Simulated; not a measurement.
Si on the Co site (Si_Co) in CoSi (P2_13) (start: the Co site; 64-site cell, 4×4×4 shifted sampling), Co-rich (Δμ(Co) = -0.12 eV, Δμ(Si) = -1.09 eV, bounded by Co2Si (Pnma); only phases computed here count, gases as isolated molecules at 0 K). The numbers are results of PBE, PAW (plane waves to 420 eV), not measurements. In charge state 0 (not spin-polarised) the formation energy is 4.32 eV. The crystal has 4.60 × 10^22 Co sites per cm³.

### Question
Estimate the equilibrium concentration at 1100 K in the dilute limit, leaving out vibrational entropy and degeneracy.

### Answer
kT = 0.0948 eV; c = N exp(−E_f / kT) = 4.60 × 10^22 × exp(−45.6) ≈ 7 × 10^2 cm^-3. An error of 0.2 eV in E_f moves this by a factor of 8.
